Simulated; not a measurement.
We consider BBi (model structure, started from the wurtzite type, P6₃mc, No. 186, 4 atoms in the cell), described by HSE06 (plane waves, PAW).

Input file:

Input:
```yaml
crystal:
  lattice:
    - [3.8411548305, 0.0, 0.0]
    - [-1.9205774153, 3.3265376631, 0.0]
    - [0.0, 0.0, 6.331300294]
  atoms:
    - { symbol: B, position: [0.6666666667, 0.3333333333, -0.0000793606] }
    - { symbol: B, position: [0.3333333333, 0.6666666667, 0.4999206394] }
    - { symbol: Bi, position: [0.6666666667, 0.3333333333, 0.6252793606] }
    - { symbol: Bi, position: [0.3333333333, 0.6666666667, 0.1252793606] }
basis:
  ecutwfc: 460
  ecutrho_ratio: 4
  xc_grid: 2
kpoints:
  mp_grid: { grid: [9, 9, 4] }
hamiltonian:
  xc: hse06
  dispersion: none
  pseudopotentials: { kind: paw }
scf:
  occupations: { method: fermi_dirac, width: 0.05 }
  convergence: { dr2_threshold: 0.0000000004 }
output:
  forces: true
  stress: true
  eigenvalues: true
```

Excerpt of the program's output:

```
WARN output.stress: scf.exx.energy_threshold = 1e-6 eV is looser than the 4e-8 eV advised for a stress under a hybrid functional (1e-8 eV for each atom of the …
Crystal: 4 atoms, lattice volume = 80.900 Å³
Basis set: ecut = 460 eV, 1799 PW (Γ), exchange–correlation on 54×54×90 points (8 copies of the dense FFT grid, shifted against one another)
Bands: 22, of which v1, the nominal top of the filled ones, is band 18 counted from 1 (17 counted from 0)
Symmetry: 12 space group operations
Space group: P63mc (ITA 186), of the structure as read, at distance tolerance 4.3e-5 Å
k-points: 36 of 324 (time reversal used)
SCF iter   1: F=—  HF=-25101.689290 eV  |F-HF|=—  |Δ(HF+E_count)|=         —  Δρ=2.43e-3  dr2=6.18e-3
SCF iter   2: F=—  HF=-25101.691074 eV  |F-HF|=—  |Δ(HF+E_count)|=   1.78e-3  Δρ=9.20e-4  dr2=5.82e-4
  ...
SCF 1 converged in 8 iterations: F = -25101.691541 eV  dr2 = 3.99e-10
Crystal: 4 atoms, lattice volume = 80.900 Å³
Initial density: handed on by an earlier stage of this run
Crystal: 4 atoms, lattice volume = 80.900 Å³
SCF iter   7: F=—  HF=-25109.534013 eV  |F-HF|=—  |Δ(HF+E_count)|=   3.14e-8  Δρ=9.12e-7  dr2=1.18e-9
SCF iter   8: F=-25109.534013 eV  HF=-25109.534013 eV  |F-HF|=2.18e-11  |Δ(HF+E_count)|=  3.97e-10  Δρ=1.90e-7  dr2=1.56e-10
SCF 3 converged in 8 iterations: F = -25109.534013 eV  dr2 = 1.56e-10
Free energy (F): -25109.534010 eV
Internal energy: -25109.533999 eV  (E = F + TS)
E sigma→0 (E₀):  -25109.534005 eV
Fermi energy:    11.077322 eV
--- Forces (eV/Å), atoms counted from 1 ---
  atom   1  B      0.00000000     0.00000000     0.00228482
  atom   2  B     -0.00000000    -0.00000000     0.00228482
  atom   3  Bi    -0.00000000     0.00000000    -0.00227449
  atom   4  Bi     0.00000000    -0.00000000    -0.00227449
--- Stress (GPa, compression-positive) ---
       -0.075230       0.000000       0.000000
        0.000000      -0.075230       0.000000
        0.000000       0.000000      -0.182223
  P = ⅓ Tr σ = -0.1109 GPa (-1.109 kbar)
```

The PAW data were made under PBE.

Note: PBE has no gap here, and a hybrid on a coarse mesh can open a false one. Note: the relaxation could raise the start's symmetry but not lower it, so the cell can be a saddle point.

A model structure was made by putting elements into a prototype or built by hand; it is no filed structure, need not be a known phase, and can be a saddle point held by its symmetry.

The program is a quantum-chemistry and plane-wave code.
